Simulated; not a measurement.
The reference is PbTiO$_{3}$ (space group P4mm, No. 99; a = 3.842 Å, c = 4.487 Å).

Computed with r2SCAN (PAW; 500 eV plane waves; without spin-orbit coupling).

Base values:

```
Item                   Result
-------------------  --------
Volume per atom      13.25 Å³
Smallest direct gap   3.16 eV
```

The change: cell and atoms relaxed at a pressure of 75 GPa.

How does this affect the volume per atom?

The volume per atom decreases by 3.60 Å³ (13.25 Å³ → 9.65 Å³).

What happens to the smallest direct gap?

The smallest direct gap falls by 1.83 eV to 1.33 eV.

Predict the new valley order.

The valley order (the lowest conduction-band minima on the path, energy above the VBM, named in the base's zone) comes out as Z (0, 0, 1/2) 1.32 eV; X (0, 1/2, 0) 1.44 eV.

With Pb present, leaving out spin-orbit coupling can change the band edges. Load acts through the strain it causes; cell and atoms are relaxed under it. Stability against distortions was not tested. Competing high-pressure phases were not computed. All final runs are without spin polarisation. Along this pressure series the structure jumps between pressure 30 GPa and pressure 50 GPa; cells beyond that are another form of it.
